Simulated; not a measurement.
Consider Sr in the fcc (Cu type) structure (space group Fm-3m, No. 225; a = 6.029 Å). Axes: x, y, z lie along the cube axes.

Computed with Kohn–Sham DFT with the PBE functional, run with PAW and 420 eV plane waves, without spin-orbit coupling, earlier PAW set.

For the base:

The shortest interatomic distance comes out as 4.263 Å.

Modification: a free-standing slab of 2 layers (2 atoms, 1 a layer) is cut normal to [111], with 15 Å of vacuum and the in-plane cell held at bulk.

Problem. What happens to the shortest interatomic distance?

Solution. The shortest interatomic distance decreases by 0.150 Å, from 4.263 Å to 4.113 Å.

Problem. What does the calculation give for the excess energy per area of both faces after the change?

Solution. The excess energy per area of both faces (slab less bulk energy over the cell's area: twice a surface energy) amounts to 0.67 J/m².

The excess energy carries the mismatch between the slab's and the bulk's meshes. No phonon test of stability was made.
